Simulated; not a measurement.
Cell of (Ge)4/(AlAs)14 zinc blende (110) superlattice on Ge (the substrate's cell is 0.3 % off cubic on its mesh, so the two in-plane strains differ), relaxed at this level with a, b, angles of the cell held:

```yaml
crystal:
  lattice:
    - [4.07765, 0.00000, 0.00000]
    - [0.00000, 5.75065, 0.00000]
    - [0.00000, 0.00000, 36.46661]
  atoms:
    - { symbol: Ge, position: [0.00000, 0.99048, 0.00133] }
    - { symbol: Ge, position: [0.50000, 0.23976, 0.99930] }
    - { symbol: Ge, position: [0.50000, 0.47655, 0.05637] }
    - { symbol: Ge, position: [0.00000, 0.72643, 0.05562] }
    - { symbol: Ge, position: [0.00000, 0.97655, 0.11145] }
    - { symbol: Ge, position: [0.50000, 0.22643, 0.11220] }
    - { symbol: Ge, position: [0.50000, 0.49048, 0.16649] }
    - { symbol: Ge, position: [0.00000, 0.73976, 0.16852] }
    - { symbol: Al, position: [0.00000, 0.00082, 0.22338] }
    - { symbol: As, position: [0.50000, 0.25143, 0.22405] }
    - { symbol: Al, position: [0.50000, 0.50819, 0.27917] }
    - { symbol: As, position: [0.00000, 0.75603, 0.27957] }
    - { symbol: Al, position: [0.00000, 0.00618, 0.33487] }
    - { symbol: As, position: [0.50000, 0.25487, 0.33448] }
    - { symbol: Al, position: [0.50000, 0.50582, 0.38998] }
    - { symbol: As, position: [0.00000, 0.75456, 0.39018] }
    - { symbol: Al, position: [0.00000, 0.00554, 0.44552] }
    - { symbol: As, position: [0.50000, 0.25438, 0.44538] }
    - { symbol: Al, position: [0.50000, 0.50538, 0.50080] }
    - { symbol: As, position: [0.00000, 0.75417, 0.50088] }
    - { symbol: Al, position: [0.00000, 0.00529, 0.55625] }
    - { symbol: As, position: [0.50000, 0.25411, 0.55619] }
    - { symbol: Al, position: [0.50000, 0.50529, 0.61158] }
    - { symbol: As, position: [0.00000, 0.75411, 0.61163] }
    - { symbol: Al, position: [0.00000, 0.00538, 0.66702] }
    - { symbol: As, position: [0.50000, 0.25417, 0.66695] }
    - { symbol: Al, position: [0.50000, 0.50554, 0.72230] }
    - { symbol: As, position: [0.00000, 0.75438, 0.72244] }
    - { symbol: Al, position: [0.00000, 0.00582, 0.77784] }
    - { symbol: As, position: [0.50000, 0.25456, 0.77765] }
    - { symbol: Al, position: [0.50000, 0.50618, 0.83295] }
    - { symbol: As, position: [0.00000, 0.75487, 0.83335] }
    - { symbol: Al, position: [0.00000, 0.00819, 0.88865] }
    - { symbol: As, position: [0.50000, 0.25603, 0.88826] }
    - { symbol: Al, position: [0.50000, 0.50082, 0.94444] }
    - { symbol: As, position: [0.00000, 0.75143, 0.94378] }
```

These are PBE (plane waves to 420 eV, PAW) values and carry that method's errors. Scalar-relativistic, without spin–orbit coupling. Its k-point mesh 8×6×1, Fermi–Dirac width 0.01 eV.

Problem. Give the plane-averaged electrostatic potential energy of an electron along the normal (the smooth PAW potential), about its mean over the cell.

Solution. 
```json
[
 {"z (Å)": "0.000", "V (eV)": "-4.29"},
 {"z (Å)": "0.292", "V (eV)": "-3.30"},
 {"z (Å)": "0.583", "V (eV)": "-0.86"},
 {"z (Å)": "0.875", "V (eV)": "1.68"},
 {"z (Å)": "1.167", "V (eV)": "1.75"},
 {"z (Å)": "1.459", "V (eV)": "-0.76"},
 {"z (Å)": "1.896", "V (eV)": "-4.02"},
 {"z (Å)": "2.188", "V (eV)": "-4.02"},
 {"z (Å)": "2.480", "V (eV)": "-2.10"},
 {"z (Å)": "2.771", "V (eV)": "0.66"},
 {"z (Å)": "3.063", "V (eV)": "2.19"},
 {"z (Å)": "3.355", "V (eV)": "0.60"},
 {"z (Å)": "3.647", "V (eV)": "-2.15"},
 {"z (Å)": "3.938", "V (eV)": "-4.05"},
 {"z (Å)": "4.230", "V (eV)": "-4.00"},
 {"z (Å)": "4.522", "V (eV)": "-2.05"},
 {"z (Å)": "4.814", "V (eV)": "0.70"},
 {"z (Å)": "5.251", "V (eV)": "1.65"},
 {"z (Å)": "5.543", "V (eV)": "-0.92"},
 {"z (Å)": "5.835", "V (eV)": "-3.35"},
 {"z (Å)": "6.126", "V (eV)": "-4.28"},
 {"z (Å)": "6.418", "V (eV)": "-3.12"},
 {"z (Å)": "6.710", "V (eV)": "-0.58"},
 {"z (Å)": "7.002", "V (eV)": "1.87"},
 {"z (Å)": "7.293", "V (eV)": "1.72"},
 {"z (Å)": "7.585", "V (eV)": "0.07"},
 {"z (Å)": "7.877", "V (eV)": "-0.23"},
 {"z (Å)": "8.169", "V (eV)": "-0.01"},
 {"z (Å)": "8.606", "V (eV)": "-0.27"},
 {"z (Å)": "8.898", "V (eV)": "0.82"},
 {"z (Å)": "9.190", "V (eV)": "1.95"},
 {"z (Å)": "9.481", "V (eV)": "0.62"},
 {"z (Å)": "9.773", "V (eV)": "-0.34"},
 {"z (Å)": "10.065", "V (eV)": "-0.11"},
 {"z (Å)": "10.357", "V (eV)": "-0.13"},
 {"z (Å)": "10.648", "V (eV)": "-0.27"},
 {"z (Å)": "10.940", "V (eV)": "0.89"},
 {"z (Å)": "11.232", "V (eV)": "1.88"},
 {"z (Å)": "11.669", "V (eV)": "-0.13"},
 {"z (Å)": "11.961", "V (eV)": "-0.21"},
 {"z (Å)": "12.253", "V (eV)": "-0.06"},
 {"z (Å)": "12.545", "V (eV)": "-0.33"},
 {"z (Å)": "12.836", "V (eV)": "0.21"},
 {"z (Å)": "13.128", "V (eV)": "1.78"},
 {"z (Å)": "13.420", "V (eV)": "1.20"},
 {"z (Å)": "13.711", "V (eV)": "-0.21"},
 {"z (Å)": "14.003", "V (eV)": "-0.22"},
 {"z (Å)": "14.295", "V (eV)": "-0.07"},
 {"z (Å)": "14.587", "V (eV)": "-0.32"},
 {"z (Å)": "15.024", "V (eV)": "1.17"},
 {"z (Å)": "15.316", "V (eV)": "1.79"},
 {"z (Å)": "15.608", "V (eV)": "0.25"},
 {"z (Å)": "15.899", "V (eV)": "-0.31"},
 {"z (Å)": "16.191", "V (eV)": "-0.06"},
 {"z (Å)": "16.483", "V (eV)": "-0.23"},
 {"z (Å)": "16.775", "V (eV)": "-0.16"},
 {"z (Å)": "17.066", "V (eV)": "1.31"},
 {"z (Å)": "17.358", "V (eV)": "1.72"},
 {"z (Å)": "17.650", "V (eV)": "0.14"},
 {"z (Å)": "17.942", "V (eV)": "-0.31"},
 {"z (Å)": "18.379", "V (eV)": "-0.10"},
 {"z (Å)": "18.671", "V (eV)": "-0.33"},
 {"z (Å)": "18.963", "V (eV)": "0.57"},
 {"z (Å)": "19.254", "V (eV)": "1.92"},
 {"z (Å)": "19.546", "V (eV)": "0.80"},
 {"z (Å)": "19.838", "V (eV)": "-0.30"},
 {"z (Å)": "20.130", "V (eV)": "-0.13"},
 {"z (Å)": "20.421", "V (eV)": "-0.12"},
 {"z (Å)": "20.713", "V (eV)": "-0.32"},
 {"z (Å)": "21.005", "V (eV)": "0.70"},
 {"z (Å)": "21.297", "V (eV)": "1.93"},
 {"z (Å)": "21.734", "V (eV)": "-0.04"},
 {"z (Å)": "22.026", "V (eV)": "-0.27"},
 {"z (Å)": "22.318", "V (eV)": "-0.05"},
 {"z (Å)": "22.609", "V (eV)": "-0.29"},
 {"z (Å)": "22.901", "V (eV)": "0.07"},
 {"z (Å)": "23.193", "V (eV)": "1.65"},
 {"z (Å)": "23.484", "V (eV)": "1.39"},
 {"z (Å)": "23.776", "V (eV)": "-0.11"},
 {"z (Å)": "24.068", "V (eV)": "-0.24"},
 {"z (Å)": "24.360", "V (eV)": "-0.06"},
 {"z (Å)": "24.651", "V (eV)": "-0.31"},
 {"z (Å)": "25.089", "V (eV)": "0.97"},
 {"z (Å)": "25.381", "V (eV)": "1.88"},
 {"z (Å)": "25.672", "V (eV)": "0.41"},
 {"z (Å)": "25.964", "V (eV)": "-0.34"},
 {"z (Å)": "26.256", "V (eV)": "-0.08"},
 {"z (Å)": "26.548", "V (eV)": "-0.18"},
 {"z (Å)": "26.839", "V (eV)": "-0.23"},
 {"z (Å)": "27.131", "V (eV)": "1.11"},
 {"z (Å)": "27.423", "V (eV)": "1.82"},
 {"z (Å)": "27.715", "V (eV)": "0.30"},
 {"z (Å)": "28.152", "V (eV)": "-0.19"},
 {"z (Å)": "28.444", "V (eV)": "-0.08"},
 {"z (Å)": "28.736", "V (eV)": "-0.34"},
 {"z (Å)": "29.027", "V (eV)": "0.38"},
 {"z (Å)": "29.319", "V (eV)": "1.87"},
 {"z (Å)": "29.611", "V (eV)": "1.00"},
 {"z (Å)": "29.903", "V (eV)": "-0.28"},
 {"z (Å)": "30.194", "V (eV)": "-0.18"},
 {"z (Å)": "30.486", "V (eV)": "-0.08"},
 {"z (Å)": "30.778", "V (eV)": "-0.31"},
 {"z (Å)": "31.070", "V (eV)": "0.51"},
 {"z (Å)": "31.507", "V (eV)": "1.65"},
 {"z (Å)": "31.799", "V (eV)": "0.09"},
 {"z (Å)": "32.091", "V (eV)": "-0.27"},
 {"z (Å)": "32.382", "V (eV)": "-0.05"},
 {"z (Å)": "32.674", "V (eV)": "-0.28"},
 {"z (Å)": "32.966", "V (eV)": "-0.06"},
 {"z (Å)": "33.258", "V (eV)": "1.52"},
 {"z (Å)": "33.549", "V (eV)": "1.61"},
 {"z (Å)": "33.841", "V (eV)": "0.05"},
 {"z (Å)": "34.133", "V (eV)": "-0.24"},
 {"z (Å)": "34.424", "V (eV)": "-0.01"},
 {"z (Å)": "34.862", "V (eV)": "-0.26"},
 {"z (Å)": "35.154", "V (eV)": "0.87"},
 {"z (Å)": "35.446", "V (eV)": "2.20"},
 {"z (Å)": "35.737", "V (eV)": "0.75"},
 {"z (Å)": "36.029", "V (eV)": "-2.00"},
 {"z (Å)": "36.321", "V (eV)": "-3.97"}
]
```
